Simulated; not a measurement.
This concerns the energy change on adding H to slab B from H2 (gas). Reaction: cell B + 1/2 H2 (gas) → cell A. The sign is products less reactants.

Cell A: a slab of Pt (fcc, Fm-3m) cut along (111), 37 atoms, hexagonal cell of 8.43 Å (61.5 Å²), symmetry P3m1 within 0.02 Å, 7.8 Å thick under 15 Å of vacuum, in-plane vectors held at the crystal's; planes from bottom to top: Pt9 × 4 | H; added, foreign or displaced atoms, above the top plane: H bound to 3 Pt at 1.86 Å; against B it holds H more, on a cell with nine atoms a plane; spin state with PBE: run without spin, k-point mesh 5×5×1.
```xyz
37
Lattice="8.4259 0.0000 0.0000 4.2129 7.2970 0.0000 0.0000 0.0000 22.8797" Properties=species:S:1:pos:R:3 pbc="T T T"
Pt    -0.0029    -0.0017     7.9441
Pt     2.8115    -0.0017     7.9441
Pt     5.6173     0.0013     7.9450
Pt     1.4043     2.4356     7.9441
Pt     4.2137     2.4328     7.9508
Pt     7.0208     2.4328     7.9508
Pt     2.8098     4.8640     7.9450
Pt     5.6173     4.8638     7.9508
Pt     8.4247     4.8640     7.9450
Pt     1.4043     0.8108    10.2348
Pt     4.2126     0.8119    10.2483
Pt     7.0219     0.8119    10.2483
Pt     2.8094     3.2422    10.2483
Pt     5.6173     3.2431    10.2602
Pt     8.4251     3.2422    10.2483
Pt     4.2141     5.6752    10.2483
Pt     7.0204     5.6752    10.2483
Pt     9.8302     5.6755    10.2421
Pt     8.4227     1.6234    12.5148
Pt     2.8118     1.6234    12.5148
Pt     5.6173     1.6244    12.5303
Pt     9.8302     4.0534    12.5078
Pt     4.2154     4.0525    12.5303
Pt     7.0191     4.0525    12.5303
Pt    11.2350     6.4865    12.5078
Pt     5.6173     6.4826    12.5148
Pt     8.4254     6.4865    12.5078
Pt    -0.0015    -0.0009    14.8157
Pt     2.8101    -0.0009    14.8157
Pt     5.6173    -0.0158    14.8133
Pt     1.4043     2.4341    14.8157
Pt     4.1752     2.4106    14.8589
Pt     7.0593     2.4106    14.8589
Pt     2.7949     4.8726    14.8133
Pt     5.6173     4.9082    14.8589
Pt     8.4396     4.8726    14.8133
H      5.6173     3.2431    15.6975
```

Cell B: a slab of Pt (fcc, Fm-3m) cut along (111), 36 atoms, hexagonal cell of 8.43 Å (61.5 Å²), symmetry P-3m1 within 0.02 Å, 6.9 Å thick under 16 Å of vacuum, in-plane vectors held at the crystal's; planes from bottom to top: Pt9 × 4; all atoms within 0.5 Å of the crystal's sites, so no reconstruction; spin state with PBE: run without spin, k-point mesh 5×5×1.
```
CELL_PARAMETERS angstrom
      8.42589     0.00000     0.00000
      4.21295     7.29704     0.00000
      0.00000     0.00000    22.87971
ATOMIC_POSITIONS crystal
  Pt 0.00000 0.00000 0.34991
  Pt 0.33333 0.00000 0.34991
  Pt 0.66667 0.00000 0.34991
  Pt 0.00000 0.33333 0.34991
  Pt 0.33333 0.33333 0.34991
  Pt 0.66667 0.33333 0.34991
  Pt 0.00000 0.66667 0.34991
  Pt 0.33333 0.66667 0.34991
  Pt 0.66667 0.66667 0.34991
  Pt 0.11111 0.11111 0.45047
  Pt 0.44444 0.11111 0.45047
  Pt 0.77778 0.11111 0.45047
  Pt 0.11111 0.44444 0.45047
  Pt 0.44444 0.44444 0.45047
  Pt 0.77778 0.44444 0.45047
  Pt 0.11111 0.77778 0.45047
  Pt 0.44444 0.77778 0.45047
  Pt 0.77778 0.77778 0.45047
  Pt 0.88889 0.22222 0.54953
  Pt 0.22222 0.22222 0.54953
  Pt 0.55556 0.22222 0.54953
  Pt 0.88889 0.55556 0.54953
  Pt 0.22222 0.55556 0.54953
  Pt 0.55556 0.55556 0.54953
  Pt 0.88889 0.88889 0.54953
  Pt 0.22222 0.88889 0.54953
  Pt 0.55556 0.88889 0.54953
  Pt 0.00000 0.00000 0.65009
  Pt 0.33333 0.00000 0.65009
  Pt 0.66667 0.00000 0.65009
  Pt 0.00000 0.33333 0.65009
  Pt 0.33333 0.33333 0.65009
  Pt 0.66667 0.33333 0.65009
  Pt 0.00000 0.66667 0.65009
  Pt 0.33333 0.66667 0.65009
  Pt 0.66667 0.66667 0.65009
```

Reference: an isolated H2 molecule (singlet) in a box of 11 × 11 × 13 Å.

All numbers come from an electronic-structure code, plane waves with PAW, the program's default PAW set, cutoff 420 eV. The structures are at rest with PBE, within the held lattices. Neutral cells; Fermi-Dirac smearing of at most 0.10 eV in the solids, energies taken to zero width. Larger cells are relaxed from a start prepared with the learned potential CHGNet, on a coarser mesh till forces fall under 0.03 eV/Å, which some starts already meet. A dispersion term (D3(BJ), or D4 for r2SCAN) was computed beside these levels and is taken off wherever the name lacks it. Space groups of crystals are read within 0.01 Å. Static lattices, no vibrational contributions. Cells are local rest points, mostly with their start's symmetry. Spin-orbit coupling is left out. No correction for cell size. Cell A has symmetry P3m1 within 0.02 Å and got no random move, so less symmetric positions, which may lie lower, weren't tried.

### Question
Give the value at the level PBE.

### Answer
-0.47 eV, for cell B + 1/2 H2 (gas) → cell A.
